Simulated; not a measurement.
Start of a relaxation of (Ga,Y)N alloy cell Ga13Y3N16 (wurtzite start), prepared with a machine-learned potential:

```
CELL_PARAMETERS angstrom
      6.65261    -0.00168    -0.00082
     -3.32776     5.76385     0.00000
     -0.00132    -0.00076    10.70578
ATOMIC_POSITIONS crystal
  Ga 0.16909 0.33454 0.99435
  Y  0.19453 0.34726 0.50845
  Ga 0.16154 0.83077 0.00050
  Y  0.17126 0.83563 0.49259
  Ga 0.66485 0.33737 0.99260
  Ga 0.66634 0.33544 0.50513
  Ga 0.66486 0.82749 0.99260
  Ga 0.66634 0.83090 0.50513
  Ga 0.33942 0.17423 0.23300
  Ga 0.33181 0.16274 0.76324
  Ga 0.33942 0.66519 0.23300
  Ga 0.33181 0.66907 0.76324
  Y  0.82058 0.16029 0.25257
  Ga 0.82799 0.16400 0.75696
  Ga 0.82055 0.66027 0.24103
  Ga 0.83055 0.66527 0.75410
  N  0.18118 0.34059 0.17749
  N  0.16527 0.33263 0.71966
  N  0.16248 0.83124 0.18668
  N  0.16561 0.83280 0.70750
  N  0.65833 0.34784 0.17212
  N  0.65991 0.33258 0.69536
  N  0.65833 0.81049 0.17212
  N  0.65991 0.82733 0.69536
  N  0.36962 0.18263 0.41590
  N  0.33144 0.16222 0.94424
  N  0.36962 0.68700 0.41590
  N  0.33144 0.66922 0.94424
  N  0.82123 0.16062 0.46428
  N  0.82809 0.16405 0.94160
  N  0.80329 0.65165 0.43098
  N  0.83333 0.66667 0.93609
```

Method: PBE (plane waves to 420 eV, PAW). Scalar-relativistic, without spin–orbit coupling. Its k-point mesh 4×4×2, Fermi–Dirac width 0.01 eV.

Held fixed: nothing of the cell; free forces relaxed under 0.03 eV/Å.

Task: What does it relax into, and how much energy is released?

Result: The energy falls by 0.145 eV, and the end has space group Cm, which the start had and the run cannot lower.

```
CELL_PARAMETERS angstrom
      6.63776    -0.00959    -0.00365
     -3.32719     5.76286     0.00000
     -0.00585    -0.00338    10.80397
ATOMIC_POSITIONS crystal
  Ga 0.16690 0.33345 0.99579
  Y  0.19428 0.34714 0.50888
  Ga 0.16182 0.83091 0.00081
  Y  0.17403 0.83702 0.49561
  Ga 0.66310 0.33644 0.99592
  Ga 0.66950 0.33531 0.50167
  Ga 0.66310 0.82666 0.99592
  Ga 0.66950 0.83420 0.50167
  Ga 0.33907 0.17492 0.23761
  Ga 0.33061 0.16304 0.76241
  Ga 0.33907 0.66415 0.23761
  Ga 0.33061 0.66757 0.76241
  Y  0.82262 0.16131 0.24897
  Ga 0.82755 0.16378 0.75463
  Ga 0.81988 0.65994 0.24329
  Ga 0.83016 0.66508 0.75391
  N  0.18300 0.34150 0.17926
  N  0.16575 0.33288 0.71580
  N  0.16217 0.83109 0.18766
  N  0.16575 0.83287 0.70551
  N  0.65622 0.34741 0.17497
  N  0.66039 0.33260 0.69117
  N  0.65622 0.80881 0.17497
  N  0.66039 0.82779 0.69117
  N  0.36673 0.18185 0.41887
  N  0.33063 0.16280 0.94365
  N  0.36673 0.68488 0.41887
  N  0.33063 0.66782 0.94365
  N  0.82653 0.16327 0.45681
  N  0.82647 0.16324 0.94163
  N  0.80966 0.65483 0.43021
  N  0.83092 0.66546 0.93667
```
